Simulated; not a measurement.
Band offset of AlN/ZnO (10-10) on ZnO by the potential line-up, from a (10-10) superlattice of 4 layers of AlN and 4 of ZnO (both in the wurtzite type), in-plane lattice that of ZnO; the cell holds Al8N8Zn8O8. Offsets are the edge of ZnO less that of AlN.

Levels used, each named beside its values: PBE (plane waves to 420 eV, PAW); r2SCAN (plane waves to 500 eV, PAW); HSE06 (plane waves to 420 eV, PAW); HSE06 with spin-orbit coupling (plane waves to 420 eV, PAW). Geometries and values that name no level are of the first. Values not marked SOC have no spin–orbit coupling; PBE gaps are too small against experiment. Its k-point mesh 7×5×1, Fermi–Dirac width 0.01 eV. HSE06 ran on meshes of its own (5×3×1, 6×4×4, 5×3×3); its edges and gaps are taken over the mesh and over extra points off it, mostly where PBE has its edges.

```tsv
quantity (eV)	AlN	ZnO
valence edge over the bulk's mean potential (HSE06)	2.359	1.813
conduction edge over the same (HSE06)	6.823	4.239
```

In the superlattice the mean electrostatic potential energy in ZnO lies -0.079 eV against that in AlN (PBE).

Question: Work out the offsets.

Answer: Valence: 1.813 − (2.359) + (-0.079) = -0.62 eV. Conduction: 4.239 − (6.823) + (-0.079) = -2.66 eV.
